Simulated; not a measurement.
**Li on the 1x1 (111) surface of fcc Ni, ferromagnetic, one in a 1x1 cell, started at the site 'bridge Ni-Ni (span 2.5 Å)'**

Calculation: PBE (plane waves to 420 eV, PAW).

Model: 5-atom slab, 6.0 Å thick at the start under the adsorbate (thin: gaps and levels are the slab's own), 14x14x1 mesh, Fermi-Dirac 0.1 eV, dipole correction, 2 atoms held, the rest relaxed; start symmetry kept, larger cells not searched; spin-polarised, no spin-orbit, no U, no dispersion correction. At the end it is bonded to 3 Ni. In PBE it is, or lies within 0.03 eV of, the lowest of the starts that converged.

| Property | Result |
|---|---|
| adsorption energy against an atom of bcc Li | -0.25 eV |
| work function of the top face | 4.12 eV |
| change of the work function | -0.96 eV |
| change of the step from the bottom to the top vacuum level, against the clean slab | -0.94 eV |
| energy released by relaxation | 0.095 eV |
| height of the binding atom over the mean of the host atoms within 0.3 Å of the top one | 2.009 Å |
| magnetic moment of the cell | 2.20 μB |
| shortest distance from the binding atom to each of the top three Ni layers | 2.47 Å, 4.30 Å, 6.08 Å |
| largest move of a host atom | 0.04 Å |
| note | in the relaxation the adsorbate left its starting site by 0.7 Å |
| cost | roughly 6 core-minutes |

A negative adsorption energy means that the adsorbate is more stable on the surface than in its reference.
